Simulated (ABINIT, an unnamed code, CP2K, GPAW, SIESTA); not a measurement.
**One structure in several programs: CsGeBr3 (P1, 5 atoms in the cell)**

Self-consistent single point.

```xyz
5
Lattice="5.5333 0.0000 0.0000 0.0000 5.5333 0.0000 0.0000 0.0000 5.5333" Properties=species:S:1:pos:R:3 pbc="T T T"
Cs     0.0098     0.0185    -0.0063
Ge     2.7875     2.6565     2.8268
Br     2.8389     2.8855    -0.0114
Br     0.0249     2.8237     2.7222
Br     2.6389    -0.0843     2.7686
```

Shared settings, as the unnamed code writes them: kpoints.mp_grid.grid = 3 3 3; scf.occupations.method = fermi_dirac; scf.occupations.width = 0.01 eV. Potentials and cutoffs stand in the table.

| code | model | pressure (GPa) | largest force (eV/Å) | gap on the mesh (eV) | cutoff |
|---|---|---|---|---|---|
| SIESTA | LDA PW92, numerical atomic orbitals DZP, PseudoDojo LDA standard norm-conserving potentials (rewritten from UPF to PSML) | -2.78 | 0.270 | 3.219 | grid 300 Ry |
| ABINIT | LDA (PW92), norm-conserving pseudopotentials (PseudoDojo nc-sr-04 LDA standard) | -2.54 | 0.287 | 3.200 | 78 Ry |
| unnamed code | LDA (PW92), PAW files made with PBE | -2.53 | 0.287 | 3.197 | 420 eV |
| GPAW | LDA (Perdew-Wang 92), GPAW PAW datasets LDA (gpaw-data 1.0.1) | -2.55 | 0.288 | 3.195 | 550 eV |
| CP2K | LDA (Pade form), GPW, DZVP-MOLOPT-SR-GTH basis, GTH-PADE potentials (GTH_POTENTIALS) | -2.18 | 0.307 | 3.231 | grid 500 Ry |

Size of the force on each atom (eV/Å): Sizes of forces hide their directions.

| code | Cs1 | Ge2 | Br3 | Br4 | Br5 |
|---|---|---|---|---|---|
| SIESTA | 0.036 | 0.096 | 0.201 | 0.165 | 0.270 |
| ABINIT | 0.008 | 0.151 | 0.232 | 0.189 | 0.287 |
| unnamed code | 0.008 | 0.153 | 0.234 | 0.189 | 0.287 |
| GPAW | 0.008 | 0.153 | 0.234 | 0.190 | 0.288 |
| CP2K | 0.013 | 0.111 | 0.225 | 0.182 | 0.307 |

Gaps are read on the mesh, which contains Γ but not the zone corner R, where cubic halide perovskites such as this have their band edges. The true LDA gap is therefore much smaller than the values in the table, which serve only to compare the programs.

The spread over the programs that give each value: pressure within 0.60 GPa; largest force within 0.037 eV/Å; gap on the mesh within 0.036 eV.

SIESTA and CP2K use small atom-centred bases, whose incompleteness enters pressures, forces and empty levels differently from a plane-wave cutoff. The unnamed code's pressure is given at a fixed set of plane waves, as the other plane-wave codes print theirs.

The starting cell comes from a database of computed structures (which also holds hypothetical and non-ambient phases and stackings), without a prior relaxation at this level. Its atoms were displaced at random from the sites of space group no. 221.

Keys are those of the unnamed code.
